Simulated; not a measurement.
Data:

```
CELL_PARAMETERS angstrom
      6.00278     0.10025     0.00000
      0.10025     6.00278     0.00000
      0.00000     0.00000     6.00278
ATOMIC_POSITIONS crystal
  Cs 0.00000 0.00000 0.00000
  Pb 0.50000 0.50000 0.50000
  Br 0.50000 0.00000 0.50000
  Br 0.00000 0.50000 0.50000
  Br 0.50000 0.50000 0.00000
```

No spin polarisation.

All numbers come from PBE (plane waves to 420 eV, PAW, spin-orbit coupling left out). Γ-centred 6×6×6 mesh, Fermi–Dirac width 0.05 eV.

Predict the stress, band gap and gap character.

The stress (xx, yy, zz, yz, xz, xy; compression positive) comes out as (0.00, 0.00, 0.00, 0.00, 0.00, -0.14) GPa, the band gap comes out as 1.74 eV and the gap character comes out as direct at T.

Spin-orbit coupling, missing from the scalar runs, can matter with Pb. The cells carry an imposed strain or load. Whether these cells are dynamically stable was not tested. The cell was made from CsPbBr3 in the cubic perovskite structure (space group Pm-3m, No. 221) by this change: tensor shear ε_xy = +1.67 %. Many cubic perovskites are stable only at high temperature; tilts and polar distortions were not tested. This is not the structure that CsPbBr3 has at room temperature and ambient pressure.

The program is an electronic-structure code.
